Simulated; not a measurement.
**Point defect O interstitial started as a split pair with O in monoclinic HfO2**

The numbers are results of PBE, PAW (plane waves to 420 eV), not measurements. Cell: 96 sites, 2×2×2 repeats of a cell of 12 atoms; final energies on a 2×2×2 shifted mesh. Site at the start: split with O(2). Energies of charged states are corrected for periodic images (point charge plus alignment at distant sites). Dielectric constants: PBE linear response of the host. Host gap at this level: 4.04 eV. These values are not converged in cell size to better than tenths of an eV. PBE underestimates the host's gap, which shifts levels and can delocalise carriers. Spin–orbit coupling is left out, which matters for these heavy elements. Each state is the lowest found from its start.

Formation energies E_f are given with the Fermi level at the valence-band maximum. Chemical conditions: Hf-rich (Δμ(O) = -5.19 eV; only phases computed here count, gases as isolated molecules at 0 K); O-rich (Δμ(O) = 0.00 eV; only phases computed here count, gases as isolated molecules at 0 K). Reference phases: O: O2 molecule in a box.

The name describes the start; the neighbours show where the atoms ended.

Charges with a result: 0, −1, −2. Others weren't obtained, and one of them could lie lower, also by skipping a charge.

```json
[
 {"charge": "0", "moment (μB)": "0.0", "point group": "C1", "largest move off a lattice site (Å)": "0.21", "neighbours of the last O atom of the defect at the end (Å)": "O 1.46, Hf 2.10, Hf 2.18, O 2.36, O 2.46, O 2.59", "image correction with alignment (eV)": "0.00", "E_f, Hf-rich (eV)": "7.60", "E_f, O-rich (eV)": "2.41", "above the lowest spin state (eV)": "0.00"},
 {"charge": "0", "moment (μB)": "not spin-polarised", "point group": "C1", "largest move off a lattice site (Å)": "0.21", "neighbours of the last O atom of the defect at the end (Å)": "O 1.46, Hf 2.10, Hf 2.18, O 2.36, O 2.47, O 2.59", "image correction with alignment (eV)": "0.00", "E_f, Hf-rich (eV)": "7.60", "E_f, O-rich (eV)": "2.41", "above the lowest spin state (eV)": "0.00"},
 {"charge": "−1", "moment (μB)": "1.0", "point group": "C1", "largest move off a lattice site (Å)": "0.45", "neighbours of the last O atom of the defect at the end (Å)": "Hf 2.11, Hf 2.15, Hf 2.27, O 2.30, Hf 2.33", "image correction with alignment (eV)": "0.01", "E_f, Hf-rich (eV)": "8.80", "E_f, O-rich (eV)": "3.61", "above the lowest spin state (eV)": "0.00"},
 {"charge": "−2", "moment (μB)": "not spin-polarised", "point group": "C1", "largest move off a lattice site (Å)": "0.93", "neighbours of the last O atom of the defect at the end (Å)": "Hf 2.14, Hf 2.19, Hf 2.22, Hf 2.29", "image correction with alignment (eV)": "0.13", "E_f, Hf-rich (eV)": "9.67", "E_f, O-rich (eV)": "4.48", "above the lowest spin state (eV)": "0.00"}
]
```

Point groups are those of the whole cell at tolerances of 0.03 and 0.1 Å ("near" where only the looser one holds); none is given for unsettled states.

Starting moments that weren't kept: charge 0 began with 2 μB and ended with 0.0.

Not the lowest form: the same atoms on another site or from another start ended lower, by 0.64 eV at charge 0; by 0.17 eV at charge −1. The levels below are those of this configuration alone.

No usable result was obtained for charge +1.

Transition levels above the valence-band maximum: ε(0/−1) = 1.20 eV; ε(−1/−2) = 0.88 eV.

Flagged in the runs: a host whose relaxation on this sampling wasn't shown to rest, a strain field that reaches the edge of the cell.
